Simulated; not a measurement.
**A computed series for HfN: response to strain**

Take HfN in the rock salt structure (space group Fm-3m, No. 225; a = 4.5479 Å) as the base. Axes: x, y, z lie along the cube axes.

Strains are applied to the cell and any free atomic positions relax; under biaxial strain the out-of-plane vector relaxes too.

Calculations: PBE (plane waves to 420 eV, PAW, no SOC).

Candidates:
(a) strain tensor (xx, yy, zz, yz, xz, xy) = (−0.19, +0.31, +0.21, −0.78, +1.12, −0.23) %
(b) biaxial strain −1.06 %, plane normal [110], relaxed out of plane
(c) uniaxial strain ε_xx = −0.76 %

Notes on the quantities. energy relative to the base: free energy F.

Task: Order them by energy relative to the base, lowest first.

Result: (c) uniaxial strain ε_xx = −0.76 % (+1.2 meV/atom), (a) strain tensor (xx, yy, zz, yz, xz, xy) = (−0.19, +0.31, +0.21, −0.78, +1.12, −0.23) % (+3.5 meV/atom), (b) biaxial strain −1.06 %, plane normal [110], relaxed out of plane (+4.2 meV/atom)

Without a gap, meshes like the base's 18×18×18 leave anisotropic stresses uncertain by several tenths of a GPa, and small strain energies with them. Whether these cells are dynamically stable was not tested. The final runs are not spin-polarised. An odd electron count without spin: HfN.

The program is an electronic-structure code.
